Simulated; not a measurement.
Cell and atoms of molten Si24O49Mg: The frame is taken from the liquid, at a set temperature of 3500 K (mean kinetic temperature of the stretch 3364 K), run with the CHGNet potential and a short-range wall. O atoms were pushed apart under 1.9 Å during the dynamics, to hinder bonds among them. The volume is set by the preparation, not predicted. It is a model cell: composition and starting density were chosen by hand, and all elements were melted together. The stretch lasted under a few ps.

```
MgO49Si24
1.0
   10.35630     0.00000     0.00000
    0.00000    10.35630     0.00000
    0.00000     0.00000    10.35630
Si O Mg
24 49 1
Direct
  0.17278   0.73176   0.21934
  0.09579   0.11280   0.02739
  0.33850   0.42363   0.62881
  0.42632   0.40111   0.42907
  0.48350   0.64257   0.27133
  0.03565   0.08467   0.78047
  0.66983   0.40371   0.95522
  0.01939   0.33115   0.35469
  0.22290   0.30149   0.85029
  0.76810   0.11807   0.92180
  0.15279   0.15208   0.54752
  0.50379   0.17719   0.25361
  0.53695   0.90963   0.38338
  0.24620   0.69394   0.61379
  0.58337   0.68763   0.96169
  0.16455   0.37760   0.11436
  0.98310   0.61992   0.47338
  0.77281   0.24847   0.18498
  0.07274   0.65533   0.00046
  0.54771   0.90736   0.90142
  0.46284   0.89224   0.64188
  0.84616   0.63805   0.96119
  0.13501   0.01041   0.26203
  0.34897   0.08808   0.01576
  0.10734   0.01103   0.89336
  0.74050   0.39868   0.08839
  0.89600   0.27619   0.25165
  0.39681   0.19044   0.13328
  0.43096   0.26949   0.37006
  0.02716   0.24330   0.05347
  0.13303   0.31173   0.25897
  0.47151   0.36408   0.59815
  0.80193   0.51164   0.90453
  0.32291   0.64924   0.24726
  0.52477   0.99469   0.54354
  0.64487   0.27131   0.27703
  0.02706   0.21294   0.46782
  0.68276   0.27552   0.87046
  0.07887   0.49686   0.07782
  0.20150   0.70872   0.05555
  0.05545   0.05472   0.63331
  0.35584   0.15509   0.86458
  0.47010   0.03658   0.28984
  0.26680   0.42993   0.47363
  0.02043   0.04303   0.18038
  0.56051   0.65296   0.14239
  0.97457   0.46083   0.43220
  0.94174   0.67145   0.07079
  0.85696   0.66568   0.56292
  0.11054   0.67219   0.55070
  0.63524   0.03530   0.90219
  0.52087   0.52137   0.37744
  0.57744   0.52703   0.93179
  0.60042   0.82557   0.68434
  0.45799   0.97122   0.04203
  0.18645   0.05394   0.39874
  0.21262   0.86881   0.20483
  0.37154   0.60927   0.60755
  0.07140   0.69422   0.33082
  0.27256   0.36673   0.00406
  0.32080   0.83627   0.55606
  0.28393   0.20481   0.59703
  0.70468   0.97803   0.37276
  0.85811   0.08287   0.80357
  0.46771   0.77373   0.94966
  0.76752   0.09971   0.08646
  0.26627   0.43580   0.78283
  0.07446   0.24131   0.79046
  0.22572   0.04378   0.10030
  0.43804   0.96370   0.78456
  0.50625   0.75897   0.39196
  0.00273   0.67045   0.86693
  0.72904   0.74287   0.96527
  0.75108   0.82381   0.55672
```

The numbers are results of PBE, scalar-relativistic without spin-orbit coupling (plane waves to 420 eV, PAW), not measurements. Sampling: the zone centre alone; Fermi-Dirac width 0.1 eV; no spin polarisation.

Question: What static pressure (without the ions' kinetic part) does the frame have on this sampling and cutoff?

Answer: 2.4 kbar

Question: List the forces that the calculation returns.

Answer: 
```csv
atom,Fx,Fy,Fz
Si1,3.60,-6.63,1.27
Si2,-1.23,-4.95,3.25
Si3,-3.57,2.06,0.95
Si4,0.96,3.18,2.29
Si5,-2.66,-0.05,2.21
Si6,-4.08,2.33,-1.10
Si7,3.42,2.43,-2.26
Si8,-4.57,-2.26,2.68
Si9,1.94,-2.29,0.80
Si10,-5.11,2.07,1.23
Si11,-1.33,-1.76,-4.02
Si12,-0.93,3.96,1.21
Si13,4.31,8.05,0.92
Si14,2.11,3.63,-2.50
Si15,1.98,-9.45,5.52
Si16,-3.12,-1.24,-0.16
Si17,-0.69,-0.14,-0.97
Si18,-5.18,0.41,-4.04
Si19,1.55,-3.86,-0.51
Si20,-6.15,6.03,-1.01
Si21,-0.53,1.39,1.34
Si22,1.89,1.38,-2.97
Si23,5.93,-3.39,1.71
Si24,7.28,-0.17,0.30
O25,-0.64,0.41,2.56
O26,0.46,-3.78,3.87
O27,5.43,1.90,4.50
O28,1.70,1.74,-0.37
O29,0.26,-4.09,-3.42
O30,1.83,2.19,-1.71
O31,4.19,1.58,-2.85
O32,2.00,0.77,-1.81
O33,-0.54,-3.05,-1.72
O34,-0.33,-0.22,0.79
O35,-1.14,-1.35,-3.82
O36,-1.30,-3.38,-1.67
O37,0.31,2.93,-0.78
O38,0.91,-2.12,0.82
O39,0.27,1.09,-0.25
O40,-0.39,0.38,0.06
O41,0.91,-1.48,-0.32
O42,-4.27,2.49,2.09
O43,0.58,-5.30,2.14
O44,1.88,0.32,1.40
O45,-4.01,0.97,-3.33
O46,1.32,0.60,-1.76
O47,0.43,1.84,-0.17
O48,-2.94,2.21,6.66
O49,1.90,0.24,-2.75
O50,0.26,-0.53,1.70
O51,2.07,-1.30,-0.90
O52,-1.52,-0.63,-1.20
O53,-2.46,1.37,-0.70
O54,1.14,-2.10,0.97
O55,-0.58,0.93,-2.32
O56,-0.12,-0.08,0.67
O57,-0.81,7.08,3.46
O58,-0.40,-3.44,2.12
O59,-1.94,-0.78,0.08
O60,-0.83,-1.62,-0.95
O61,-0.25,-0.82,3.30
O62,-0.70,0.93,1.46
O63,-2.51,-3.86,1.05
O64,4.61,-0.37,-0.26
O65,-1.38,1.23,-2.55
O66,1.26,3.80,-0.31
O67,0.72,-0.61,-3.41
O68,2.53,1.20,1.50
O69,-1.77,2.78,-1.90
O70,0.02,-2.50,-0.34
O71,0.25,-0.03,-1.77
O72,-0.70,-0.03,-2.85
O73,-0.71,1.49,-0.72
Mg74,-0.81,0.23,-0.42
```
(forces in eV/Å)
